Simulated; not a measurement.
The reference is Y in the hcp (Mg type) structure (space group P6_3/mmc, No. 194; a = 3.652 Å, c = 5.703 Å; relaxed with 0.1 eV smearing). Axes: x lies along a and z along c of the hexagonal cell.

All numbers come from PBE, no spin-orbit coupling.

Strains are applied to the cell and any free atomic positions relax.

One change was made to it. Results:

| quantity | base | after |
|---|---|---|
| pressure (mean of the normal stresses, compression positive) | 0.0 GPa | 0.4 GPa |
| energy relative to the base (free energy F) | 0 meV/atom | +0.8 meV/atom |

Question: Name the change that was made.
(A) uniaxial strain ε_xx = +2.50 %
(B) uniaxial strain ε_xx = −3.00 %
(C) uniaxial strain ε_xx = −1.00 %
(D) uniaxial strain ε_xx = +1.50 %
(E) uniaxial strain ε_xx = +0.50 %

Answer: C, uniaxial strain ε_xx = −1.00 %. For comparison, the pressure in the other runs: uniaxial strain ε_xx = −3.00 % gives 1.3 GPa; uniaxial strain ε_xx = +2.50 % gives -1.0 GPa; uniaxial strain ε_xx = +1.50 % gives -0.6 GPa; uniaxial strain ε_xx = +0.50 % gives -0.2 GPa.

Stability against distortions was not tested. The final runs are not spin-polarised.
